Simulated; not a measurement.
How the bulk modulus of LaF₂ (model structure, started from the MoS2 type, P6₃/mmc, No. 194, 6 atoms in the cell) moves with the method

No measured value is used here.

```
level (code)     value (GPa)  cell (Å³/atom)
---------------  -----------  --------------
PBE            1.65           22.56
PBEsol   (withheld)           19.67
r²SCAN         10.7           17.77
```

Problem. Some entries are withheld; supply them.

Solution. 
- PBEsol, value (GPa): 2.27

PBE, PBEsol, r²SCAN: the bulk modulus is −V dP/dV from two relaxed cells at ±2 % in volume. Each level is taken at its own relaxed cell. The structure is layered, and its volume changes mostly through the spacing of the layers, so these values mainly show how soft the gap between layers is. No dispersion correction was added, so the gap and its stiffness depend strongly on the functional. La(II) has an unpaired d electron, and other magnetic states were not compared. Cutoffs differ between the levels. The program's density-functional and Hartree–Fock values are scalar-relativistic unless marked +SOC, with PAW data made under PBE.

A model structure was made by putting elements into a prototype or built by hand; it is no filed structure, need not be a known phase, and can be a saddle point held by its symmetry.
